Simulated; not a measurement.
# Phonons of KZnF₃ (cubic perovskite, Pm-3m) at temperature

Method: the stochastic self-consistent harmonic approximation in a 2×2×2 supercell, PBEsol density-functional theory (plane waves, PAW). The cell is fixed at its relaxed static size. Melting and transitions to other phases are not modelled. Frequencies in cm⁻¹ at q = (0.50, 0.50, 0.50) (fractions of the primitive reciprocal vectors), each column in ascending order, rows equal in every column written once; i marks an imaginary mode. The auxiliary (Gaussian) frequencies are positive by construction; the free-energy Hessian decides stability.

```json
[
 {"harmonic": "41", "Gaussian 300 K": "79", "Hessian 300 K": "69", "Gaussian 600 K": "94", "Hessian 600 K": "78"},
 {"harmonic": "121", "Gaussian 300 K": "136", "Hessian 300 K": "132", "Gaussian 600 K": "143", "Hessian 600 K": "137"},
 {"harmonic": "233", "Gaussian 300 K": "235", "Hessian 300 K": "227", "Gaussian 600 K": "236", "Hessian 600 K": "222"},
 {"harmonic": "235", "Gaussian 300 K": "243", "Hessian 300 K": "239", "Gaussian 600 K": "250", "Hessian 600 K": "243"},
 {"harmonic": "265", "Gaussian 300 K": "273", "Hessian 300 K": "257", "Gaussian 600 K": "280", "Hessian 600 K": "251"},
 {"harmonic": "519", "Gaussian 300 K": "520", "Hessian 300 K": "510", "Gaussian 600 K": "522", "Hessian 600 K": "505"}
]
```

```yaml
pressure at 300 K in this cell: 1.35 ± 0.02 GPa
pressure at 600 K in this cell: 2.41 ± 0.03 GPa
pressure near 300 K by path-integral sampling of the fitted surface: 1.34 GPa
pressure near 600 K by path-integral sampling of the fitted surface: 2.47 GPa
static_pressure: 0.00 GPa
```

Over all wave vectors of the supercell the softest harmonic mode is 41 cm⁻¹ at q = (0.50, 0.50, 0.50); the softest of the Hessian is 69 cm⁻¹ at q = (0.50, 0.50, 0.50) at 300 K (error under 1; the run's verdict: stable), 78 cm⁻¹ at q = (0.50, 0.50, 0.50) at 600 K (error 2; the run's verdict: stable).

The program is a code for electronic structure.
